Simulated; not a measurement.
Step 1 of the relaxation of H interstitial in wurtzite ZnO, charge +1: positions (Å) and forces (eV/Å). Calculation: PBE, PAW (plane waves to 420 eV). 2×2×2 shifted k-points, no spin polarisation. The relaxation began from host sites, with small random moves. Other starts of this defect can end lower.

```
97
Lattice="9.8385 0.0000 0.0000 0.0000 11.3605 0.0000 0.0000 0.0000 10.5876" Properties=species:S:1:pos:R:3:forces:R:3 pbc="T T T"
Zn    -0.0053     1.8903     5.2922   -0.0241    0.1641    0.0659
Zn    -0.0085     3.7888     2.6366    0.0536    0.1248    0.0286
Zn     1.6709     0.9461     2.6901   -0.7303    0.8992    0.2752
Zn     1.6441     4.7408     5.2886   -0.1137   -0.0254    0.0346
O      0.0265     1.9264     1.9561    0.1220   -0.5374    0.7370
O     -0.0019     3.7921     4.6384    0.1356   -0.1917    0.0209
O      1.6800     0.9416     4.6897   -0.3349    0.0276   -0.4568
O      1.6413     4.7374     1.9906    0.1141   -0.1346    0.1195
Zn    -0.0040     1.8925    10.5874   -0.2432    0.2716   -0.2790
Zn     0.0042     3.7946     7.9342   -0.0527    0.0434   -0.0110
Zn     1.6486     0.9459     7.9311   -0.0734    0.0487    0.1020
Zn     1.6442     4.7413    10.5789   -0.0985   -0.0367   -0.1044
O      0.0028     1.8947     7.3008    0.0767   -0.1050   -0.0339
O     -0.0042     3.7906     9.9322    0.0590    0.0065    0.0850
O      1.6261     0.9757     9.9900    0.4874   -0.2253   -0.2942
O      1.6460     4.7396     7.2901   -0.0426   -0.0102   -0.0302
Zn     0.0003     7.5791     5.2928   -0.0287   -0.2449    0.0539
Zn    -0.0020     9.4757     2.6404   -0.4961   -0.4134    0.2278
Zn     1.6329     6.6238     2.6437    0.1660   -0.0141   -0.0388
Zn     1.6412    10.4214     5.2903   -0.0969   -0.2234    0.2552
O     -0.0056     7.5755     2.0054    0.1594    0.3018    0.0104
O     -0.0032     9.4597     4.6496    0.1805    0.2102   -0.2928
O      1.6383     6.6210     4.6389    0.0333    0.1158    0.0063
O      1.6537    10.4570     2.0378    0.2273    0.1097   -0.2983
Zn    -0.0008     7.5817    10.5834   -0.0470   -0.1338   -0.1197
Zn     0.0055     9.4648     7.9393   -0.1026   -0.0487   -0.0488
Zn     1.6446     6.6338     7.9357   -0.0221   -0.0611   -0.0077
Zn     1.6751    10.4467    10.6151   -0.3275   -0.2231   -0.7957
O      0.0012     7.5664     7.2976   -0.0040    0.1293   -0.0368
O     -0.0026     9.4732     9.9453    0.4532    0.2259    0.2592
O      1.6366     6.6354     9.9397    0.0462    0.0769    0.0466
O      1.6424    10.4072     7.2979    0.0585    0.1138    0.0999
Zn     3.2864     1.8877     5.2862    0.4185    0.1607    0.1686
Zn     3.2832     3.7868     2.6470   -0.0582    0.9432    0.1371
Zn     4.8819     0.9841     2.6103    1.1388   -0.2194    0.5366
Zn     4.9232     4.7325     5.2777    0.0606    0.0519    0.1687
O      3.3076     1.9440     2.0143   -0.4606   -0.8093   -0.0757
O      3.2783     3.7884     4.6367    0.0399   -0.2075   -0.0544
O      4.9599     0.9121     4.6180   -0.4545    0.2203   -0.1332
O      4.9265     4.7377     1.9953   -0.1614   -0.1539    0.0783
Zn     3.3256     1.8977    10.6176   -0.4344    0.3593   -0.7106
Zn     3.2725     3.7857     7.9269    0.1016    0.1241    0.0385
Zn     4.9261     0.9410     7.9336    0.0167    0.1616   -0.0043
Zn     4.9281     4.7330    10.5811   -0.0547    0.0527   -0.1590
O      3.2878     1.8969     7.2925    0.0186   -0.1836    0.0446
O      3.2721     3.7865     9.9341    0.1164   -0.2294    0.1873
O      4.9457     0.9779     9.9832   -0.3125   -0.2279   -0.4521
O      4.9134     4.7403     7.2931    0.0162   -0.0858   -0.1011
Zn     3.2870     7.5785     5.2864   -0.0662   -0.4235    0.0991
Zn     3.2226     9.4800     2.6526    0.6605   -1.1435    0.5281
Zn     4.9169     6.6341     2.6437    0.1739   -0.1024    0.0270
Zn     4.9153    10.4142     5.2937    0.0005   -0.1915   -0.0723
O      3.3178     7.5431     1.9640   -0.5433    0.5643    0.4597
O      3.2455     9.4266     4.6739    0.2528    0.5564   -0.4630
O      4.9257     6.6303     4.6402   -0.1057   -0.0554    0.0040
O      4.9236    10.3567     2.0167   -0.7807    0.8043   -0.0923
Zn     3.2822     7.5801    10.5851    0.0687   -0.2560   -0.2346
Zn     3.2883     9.4684     7.9317   -0.0492   -0.0635    0.0804
Zn     4.9215     6.6332     7.9264   -0.0306   -0.1120    0.0331
Zn     4.9375    10.4691    10.5939    0.1951   -0.4530   -0.3066
O      3.2777     7.5819     7.2892    0.0373    0.0723    0.0967
O      3.3170     9.4785     9.9847   -0.2625    0.1682   -0.2396
O      4.9205     6.6228     9.9314   -0.0178    0.1024    0.0641
O      4.9198    10.4225     7.2905   -0.0482   -0.0283    0.1105
Zn     6.5557     1.8867     5.2906    0.0537    0.1296    0.0421
Zn     6.5521     3.7923     2.6368    0.1075   -0.1134    0.0470
Zn     8.1975     0.9554     2.6368    0.1157    0.1623   -0.0115
Zn     8.2052     4.7273     5.2858   -0.0703    0.0564    0.0517
O      6.5730     1.8815     1.9415   -0.2789    0.0031    0.6515
O      6.5591     3.7787     4.6494   -0.0320   -0.0452   -0.1370
O      8.1922     0.9515     4.6495    0.2023   -0.0827   -0.1617
O      8.1943     4.7381     2.0050   -0.0146   -0.0089   -0.0412
Zn     6.5568     1.8968    10.5714    0.5085    0.3343   -0.1957
Zn     6.5667     3.7843     7.9288   -0.0997    0.1672    0.0068
Zn     8.1949     0.9395     7.9288    0.0403    0.0406    0.0790
Zn     8.2027     4.7394    10.5850   -0.0451   -0.0760   -0.0993
O      6.5570     1.9016     7.2955   -0.0536   -0.2031    0.0108
O      6.5553     3.7889     9.9314    0.0620    0.0061    0.0692
O      8.1977     0.9521     9.9464    0.0188   -0.1603   -0.0975
O      8.1943     4.7279     7.2869    0.0866    0.0688    0.0198
Zn     6.5511     7.5745     5.2814    0.1120   -0.1129    0.1125
Zn     6.5612     9.4601     2.6335    0.4144   -0.2854    0.3350
Zn     8.1961     6.6198     2.6436   -0.0471    0.0036    0.1189
Zn     8.2043    10.4111     5.2791   -0.1137    0.0668    0.1287
O      6.5627     7.5812     2.0018   -0.0082    0.0583   -0.0542
O      6.5627     9.4601     4.6498   -0.1237    0.1377   -0.2244
O      8.1937     6.6238     4.6523    0.0657    0.0740   -0.0812
O      8.2004    10.4138     2.0074    0.0884    0.0151    0.0159
Zn     6.5587     7.5787    10.5720   -0.0567   -0.1130   -0.0169
Zn     6.5536     9.4610     7.9364    0.0922   -0.0713   -0.0762
Zn     8.1955     6.6300     7.9404    0.0232   -0.1244   -0.1201
Zn     8.1960    10.4052    10.5802    0.0375    0.1808   -0.1145
O      6.5593     7.5647     7.2924   -0.0109    0.1826   -0.0421
O      6.5601     9.4759     9.9407   -0.2009    0.1260    0.1188
O      8.1936     6.6252     9.9321    0.0677    0.1140    0.1761
O      8.1925    10.4092     7.2878    0.0654   -0.0232   -0.0032
H      3.2431    -0.0296     1.2620   -0.0166   -0.1441    0.1487
```

The cell's energy here lies 3.23 eV above the relaxed end, reached after 13 steps.
